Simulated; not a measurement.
Take TiFe in the CsCl type structure (space group Pm-3m, No. 221; a = 2.916 Å; not spin-polarised; relaxed with 0.1 eV smearing) as the base. Axes: x, y, z lie along the cube axes.

The values are results of PBEsol, no SOC, not measurements.

The change: uniaxial strain ε_yy = −1.57 %, all other strain components held at zero; the atoms relax in the strained cell.

Stress of the strained cell less that of the base (GPa, compression positive):
```
    1.8     0.0     0.0
    0.0     6.7     0.0
    0.0     0.0     1.8
```

Q: Which secant stiffness values (nonlinear terms included at this strain) does this give?

A: −Δσ_ii/ε with ε = -0.0157: C22 ≈ 429 GPa, C12 ≈ 116 GPa and C23 ≈ 116 GPa.

As a check, the harmonic strain energy −½ V₀ Δσ:ε is 4.1 meV/atom; the computed energy rise is 4.0 meV/atom.

Whether these cells are dynamically stable was not tested. All final runs are without spin polarisation.
